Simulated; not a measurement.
A 192-atom cell of Si on the Al site in wurtzite AlN, charge +1, off equilibrium (a step of a relaxation). Calculation: PBE, PAW (plane waves to 420 eV). Γ-point k-points, no spin polarisation. The relaxation began from host sites, with small random moves. Other starts of this defect can end lower.

```
192
Lattice="12.521 0.000 0.000 0.000 10.844 0.000 0.000 0.000 15.054" Properties=species:S:1:pos:R:3 pbc="T T T"
Si    -0.015     1.823     4.903
Al     0.005     3.588     2.491
Al     1.552     0.911     2.496
Al     1.579     4.521     5.015
N      0.000     1.804     1.916
N     -0.006     3.533     4.416
N      1.498     0.941     4.408
N      1.557     4.507     1.915
Al     0.002     1.808    10.041
Al     0.006     3.625     7.505
Al     1.579     0.903     7.513
Al     1.567     4.517    10.026
N      0.000     1.812     6.809
N      0.001     3.605     9.422
N      1.558     0.910     9.418
N      1.555     4.515     6.915
Al     0.001     1.804    15.024
Al     0.001     3.617    12.540
Al     1.568     0.901    12.540
Al     1.567     4.516    15.046
N      0.002     1.805    11.949
N      0.001     3.615    14.456
N      1.568     0.902    14.455
N      1.565     4.516    11.940
Al     0.000     7.227     5.005
Al     0.001     9.031     2.490
Al     1.563     6.323     2.490
Al     1.550     9.927     5.015
N     -0.001     7.227     1.902
N      0.003     9.032     4.413
N      1.554     6.310     4.408
N      1.564     9.943     1.913
Al     0.000     7.229    10.027
Al    -0.001     9.036     7.515
Al     1.566     6.326     7.517
Al     1.566     9.940    10.024
N      0.001     7.231     6.917
N     -0.001     9.038     9.428
N      1.565     6.323     9.430
N      1.560     9.934     6.906
Al     0.000     7.226    15.038
Al     0.001     9.036    12.535
Al     1.565     6.324    12.534
Al     1.567     9.938    15.042
N     -0.001     7.229    11.939
N      0.000     9.037    14.451
N      1.564     6.323    14.452
N      1.566     9.941    11.938
Al     3.148     1.822     5.003
Al     3.136     3.616     2.491
Al     4.698     0.902     2.490
Al     4.701     4.521     5.000
N      3.123     1.803     1.913
N      3.136     3.608     4.411
N      4.681     0.904     4.408
N      4.697     4.518     1.902
Al     3.130     1.807    10.025
Al     3.138     3.616     7.517
Al     4.696     0.902     7.514
Al     4.697     4.520    10.024
N      3.133     1.806     6.913
N      3.127     3.615     9.427
N      4.693     0.904     9.427
N      4.696     4.520     6.917
Al     3.133     1.807    15.044
Al     3.131     3.614    12.534
Al     4.696     0.902    12.533
Al     4.697     4.519    15.039
N      3.129     1.804    11.939
N      3.130     3.612    14.454
N      4.694     0.904    14.450
N      4.695     4.516    11.938
Al     3.127     7.229     5.000
Al     3.131     9.036     2.491
Al     4.697     6.326     2.491
Al     4.697     9.937     5.004
N      3.126     7.226     1.904
N      3.119     9.049     4.407
N      4.692     6.330     4.407
N      4.694     9.937     1.901
Al     3.130     7.229    10.024
Al     3.131     9.033     7.513
Al     4.697     6.327     7.512
Al     4.695     9.941    10.024
N      3.127     7.224     6.912
N      3.126     9.038     9.424
N      4.694     6.326     9.426
N      4.693     9.941     6.918
Al     3.131     7.228    15.040
Al     3.131     9.036    12.533
Al     4.694     6.324    12.531
Al     4.697     9.938    15.039
N      3.130     7.228    11.939
N      3.129     9.036    14.450
N      4.696     6.325    14.448
N      4.695     9.940    11.938
Al     6.261     1.806     4.998
Al     6.261     3.615     2.492
Al     7.827     0.901     2.489
Al     7.822     4.524     5.004
N      6.261     1.805     1.904
N      6.262     3.612     4.407
N      7.844     0.905     4.407
N      7.827     4.517     1.900
Al     6.260     1.807    10.026
Al     6.259     3.614     7.514
Al     7.817     0.900     7.516
Al     7.825     4.518    10.024
N      6.258     1.806     6.915
N      6.260     3.615     9.426
N      7.827     0.905     9.428
N      7.827     4.518     6.917
Al     6.262     1.806    15.040
Al     6.261     3.615    12.532
Al     7.827     0.903    12.533
Al     7.827     4.518    15.038
N      6.260     1.806    11.938
N      6.261     3.615    14.448
N      7.827     0.903    14.452
N      7.827     4.516    11.940
Al     6.261     7.230     5.000
Al     6.261     9.035     2.491
Al     7.826     6.328     2.490
Al     7.826     9.937     5.002
N      6.262     7.229     1.901
N      6.261     9.040     4.407
N      7.828     6.330     4.407
N      7.827     9.937     1.900
Al     6.263     7.229    10.023
Al     6.261     9.035     7.514
Al     7.827     6.325     7.512
Al     7.824     9.940    10.024
N      6.260     7.230     6.915
N      6.263     9.038     9.426
N      7.828     6.327     9.427
N      7.826     9.938     6.916
Al     6.261     7.229    15.036
Al     6.261     9.036    12.531
Al     7.826     6.326    12.531
Al     7.825     9.939    15.037
N      6.263     7.228    11.936
N      6.261     9.036    14.445
N      7.826     6.325    14.446
N      7.827     9.940    11.939
Al     9.383     1.827     5.004
Al     9.388     3.617     2.489
Al    10.966     0.913     2.489
Al    10.940     4.514     5.007
N      9.402     1.801     1.914
N      9.396     3.612     4.410
N     11.019     0.952     4.416
N     10.964     4.509     1.914
Al     9.391     1.808    10.025
Al     9.387     3.615     7.514
Al    10.945     0.899     7.513
Al    10.955     4.517    10.024
N      9.398     1.810     6.911
N      9.393     3.615     9.427
N     10.965     0.907     9.417
N     10.957     4.514     6.902
Al     9.391     1.807    15.044
Al     9.392     3.615    12.534
Al    10.953     0.900    12.539
Al    10.955     4.517    15.043
N      9.394     1.805    11.938
N      9.393     3.614    14.454
N     10.956     0.902    14.455
N     10.959     4.517    11.940
Al     9.396     7.228     5.003
Al     9.392     9.034     2.489
Al    10.957     6.324     2.489
Al    10.970     9.927     5.016
N      9.393     7.227     1.904
N      9.401     9.047     4.407
N     10.968     6.309     4.408
N     10.958     9.947     1.914
Al     9.391     7.229    10.023
Al     9.390     9.035     7.512
Al    10.956     6.330     7.516
Al    10.957     9.939    10.025
N      9.394     7.229     6.912
N      9.394     9.038     9.426
N     10.957     6.324     9.426
N     10.963     9.939     6.912
Al     9.391     7.228    15.038
Al     9.390     9.034    12.533
Al    10.956     6.326    12.534
Al    10.957     9.937    15.043
N      9.392     7.229    11.940
N      9.393     9.037    14.449
N     10.958     6.324    14.452
N     10.955     9.941    11.939
```

### Question
Which atoms (counted from 1) feel the largest forces, and how much energy is released by the end of this relaxation?

### Answer

```csv
atom,Fx,Fy,Fz,size (eV/Å)
Si1,0.41,-0.45,1.96,2.05
N7,-0.69,0.47,0.45,0.95
N13,0.01,-0.07,-0.94,0.94
Al2,-0.11,0.49,-0.61,0.79
Al3,0.29,-0.24,-0.67,0.77
```
Relaxation lowers the energy by 0.21 eV.
